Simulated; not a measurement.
## TaAs (1 0 0) on silicon (1 1 1) (film strained to the substrate, started from cuts of the bulks and a machine-learned relaxation; slabs Si60 and Ta24As24, both on their formulas)

A periodic stack without vacuum, TaAs (1 0 0) on silicon (1 1 1) (film strained to the substrate, started from cuts of the bulks and a machine-learned relaxation; slabs Si60 and Ta24As24, both on their formulas): substrate slab Si60, film Ta24As24, surface cells [[-3, 3], [-1, -1]] and [[0, 1], [-2, 0]], film strained by -3.3 and -1.1 %, outermost planes Si/Si and AsTa/AsTa as cut, which need not be the usual terminations.

The start was prepared with a machine-learned potential, and the result is one local minimum, with the in-plane cell held and forces under 0.04 eV/Å; the film can end far from its bulk form.

The numbers are results of PBE (plane waves to 420 eV, PAW), not measurements. Scalar-relativistic, without spin–orbit coupling; the runs are not spin-polarised; PBE gaps are too small against experiment. Its k-point mesh 3×4×1, Fermi–Dirac width 0.05 eV.

```
Property                                                                                    Value
--------------------------------------------------------------------------------  ---------------
interface area                                                                            77.7 Å²
period                                                                                    26.67 Å
heights between the nearest atoms of the two slabs at the two interfaces          1.55 and 1.55 Å
Si–Ta contacts across the interfaces within 1.22 times the sum of covalent radii  22, mean 2.80 Å
As–Si contacts across the interfaces within 1.22 times the sum of covalent radii   6, mean 2.53 Å
hole barrier (PBE)                                                                        0.37 eV
electron barrier (PBE)                                                                    0.24 eV
```

```
CELL_PARAMETERS angstrom
     11.60322     0.00060    -0.10470
      0.00057     6.69852     0.10718
      0.24318     3.49451    26.73301
ATOMIC_POSITIONS crystal
  Si 0.80120 0.54540 0.07227
  Si 0.48366 0.55749 0.07514
  Si 0.63281 0.06052 0.06247
  Si 0.13960 0.55109 0.07162
  Si 0.30613 0.06403 0.07364
  Si 0.97546 0.04970 0.07298
  Si 0.80963 0.89633 0.04412
  Si 0.45572 0.90549 0.03568
  Si 0.63887 0.41456 0.03243
  Si 0.14391 0.90185 0.04239
  Si 0.31649 0.41570 0.04415
  Si 0.96663 0.39937 0.04305
  Si 0.80011 0.14747 0.18787
  Si 0.46893 0.14845 0.18874
  Si 0.63554 0.65638 0.18987
  Si 0.13450 0.14609 0.19172
  Si 0.29876 0.64606 0.18948
  Si 0.96635 0.64536 0.19024
  Si 0.79857 0.49896 0.16062
  Si 0.46995 0.50212 0.16277
  Si 0.63325 0.00368 0.15489
  Si 0.13162 0.49422 0.16046
  Si 0.30051 0.99693 0.16211
  Si 0.96969 0.99597 0.16140
  Si 0.80158 0.74800 0.30844
  Si 0.46691 0.74804 0.30772
  Si 0.63535 0.24962 0.30642
  Si 0.13471 0.74053 0.30804
  Si 0.30113 0.24590 0.30925
  Si 0.96832 0.24430 0.30853
  Si 0.80113 0.09674 0.27738
  Si 0.46836 0.09837 0.27812
  Si 0.63472 0.60213 0.27857
  Si 0.13532 0.09306 0.28022
  Si 0.30160 0.59464 0.27819
  Si 0.96689 0.59462 0.27890
  Si 0.80044 0.34580 0.42459
  Si 0.46966 0.34674 0.42520
  Si 0.63160 0.84854 0.42616
  Si 0.13322 0.33895 0.43172
  Si 0.29855 0.84366 0.42600
  Si 0.96993 0.84053 0.42384
  Si 0.79872 0.69663 0.39715
  Si 0.46635 0.69735 0.39638
  Si 0.63450 0.19666 0.39492
  Si 0.13552 0.68627 0.39674
  Si 0.30009 0.19516 0.39876
  Si 0.96886 0.19424 0.39791
  Si 0.81657 0.92676 0.54248
  Si 0.46666 0.94325 0.54357
  Si 0.64371 0.44081 0.54426
  Si 0.13889 0.92787 0.55414
  Si 0.30958 0.44613 0.54250
  Si 0.95585 0.43680 0.55094
  Si 0.80610 0.27845 0.51308
  Si 0.47538 0.29289 0.51362
  Si 0.63963 0.79154 0.51499
  Si 0.13282 0.28188 0.52412
  Si 0.30126 0.79708 0.51435
  Si 0.98370 0.78488 0.51145
  Ta 0.02321 0.13881 0.62400
  Ta 0.98627 0.71696 0.61212
  Ta 0.77788 0.88827 0.63654
  Ta 0.78949 0.38840 0.62593
  As 0.11026 0.85114 0.69040
  As 0.11265 0.36322 0.68722
  As 0.86629 0.11228 0.69445
  As 0.86836 0.59492 0.69442
  Ta 0.53450 0.85317 0.69665
  Ta 0.53213 0.35087 0.69365
  Ta 0.28420 0.10250 0.69282
  Ta 0.28798 0.60650 0.69284
  As 0.61206 0.14509 0.62545
  As 0.61427 0.63775 0.63021
  As 0.37685 0.89221 0.62743
  As 0.36403 0.39108 0.62802
  Ta 0.03429 0.06945 0.75805
  Ta 0.03303 0.56335 0.75979
  Ta 0.78567 0.81422 0.76041
  Ta 0.78563 0.31496 0.76161
  As 0.11530 0.78022 0.82488
  As 0.11702 0.27585 0.82487
  As 0.86720 0.02601 0.82690
  As 0.86699 0.52706 0.82652
  Ta 0.53305 0.77845 0.82681
  Ta 0.53430 0.27233 0.82854
  Ta 0.28560 0.02682 0.82500
  Ta 0.28565 0.52755 0.82617
  As 0.61706 0.06592 0.76173
  As 0.61532 0.56156 0.76170
  As 0.36703 0.81474 0.76008
  As 0.36721 0.31576 0.75970
  Ta 0.03214 0.99084 0.89295
  Ta 0.03447 0.48864 0.88993
  Ta 0.78799 0.73534 0.89378
  Ta 0.78422 0.23929 0.89379
  As 0.11428 0.70383 0.95635
  As 0.11209 0.19674 0.96110
  As 0.86408 0.95072 0.95860
  As 0.87687 0.44960 0.95919
  Ta 0.48627 0.62539 0.97443
  Ta 0.52309 0.20324 0.96259
  Ta 0.28937 0.95333 0.96061
  Ta 0.27792 0.45346 0.95009
  As 0.61259 0.97853 0.89944
  As 0.61028 0.49068 0.89618
  As 0.36830 0.74681 0.89215
  As 0.36627 0.22953 0.89213
```
